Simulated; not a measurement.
**Sr: 3 layers**

The parent structure is Sr in the fcc (Cu type) structure (space group Fm-3m, No. 225; a = 6.0294 Å). Axes: x, y, z lie along the cube axes.

Perturbation: a free-standing slab of 3 layers (3 atoms, 1 a layer) is cut normal to [111], with 15 Å of vacuum and the in-plane cell held at bulk.

Calculations: plane-wave PAW DFT at the PBE level (unnamed code 420 eV), spin-orbit coupling left out. Γ-centred 13×13×1 mesh, Fermi–Dirac width 0.05 eV, for the changed cell.

Layer's space group (with vacuum): P-3m1 (No. 164)
Band gap: zero (base zero)
Excess energy per area of both faces (slab less bulk energy over the cell's area: twice a surface energy): 0.69 J/m² (uncertain by up to 0.03 J/m²)
Thickness between the outermost nuclei: 6.77 Å

The excess energy carries the mismatch between the slab's and the bulk's meshes. Whether these cells are dynamically stable was not tested.
